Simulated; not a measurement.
**BaF2 (1 1 1) on rock-salt PbSe (1 1 1) (film strained to the substrate, faces as cut)**

A periodic stack without vacuum, BaF2 (1 1 1) on rock-salt PbSe (1 1 1) (film strained to the substrate, faces as cut): substrate slab Pb4Se4, film Ba4F8, surface cells [[0, 1], [-1, 0]] and [[0, -1], [1, 0]], film strained by -0.4 and -0.4 %, faces Se/Pb and F/F as cut (like faces can put a slab off its formula).

The start was prepared with a machine-learned potential, and the result is one local minimum, with the in-plane cell held and forces under 0.04 eV/Å; the PbSe slab has left the rock-salt form it was cut from: its Pb and Se planes, evenly spaced in rock salt, have paired into Se–Pb bilayers.

The numbers are results of PBE (plane waves to 420 eV, PAW), not measurements. Spin–orbit coupling is left out; the runs are not spin-polarised. Its k-point mesh 6×6×1, Fermi–Dirac width 0.05 eV.

interface area: 16.7 Å²
period: 31.03 Å
gaps between the outermost planes at the two interfaces: 2.35 and 3.03 Å
Ba–Pb contacts across the interfaces within 1.22 times the sum of covalent radii: 3, mean 4.29 Å
Ba–Se contacts across the interfaces within 1.22 times the sum of covalent radii: 1, mean 3.62 Å
two interfaces: unlike

```
CELL_PARAMETERS angstrom
      4.39648    -0.00053     0.00449
     -2.19814     3.80334     0.19117
      2.05245     1.86707    31.16988
ATOMIC_POSITIONS crystal
  Pb 0.98400 0.29534 0.08787
  Pb 0.18985 0.83717 0.21398
  Pb 0.40167 0.38222 0.33889
  Pb 0.61629 0.92890 0.46391
  Se 0.35765 0.00150 0.04343
  Se 0.56558 0.54508 0.16785
  Se 0.77787 0.09043 0.29266
  Se 0.99241 0.63687 0.41820
  Ba 0.84657 0.47593 0.57525
  Ba 0.40363 0.69930 0.69232
  Ba 0.95895 0.92138 0.81007
  Ba 0.51431 0.14467 0.92698
  F  0.21314 0.17562 0.53976
  F  0.49032 0.78662 0.59996
  F  0.76957 0.39838 0.65760
  F  0.04798 0.01054 0.71625
  F  0.32486 0.62026 0.77559
  F  0.60226 0.23170 0.83492
  F  0.88059 0.84374 0.89232
  F  0.16320 0.46069 0.94589
```
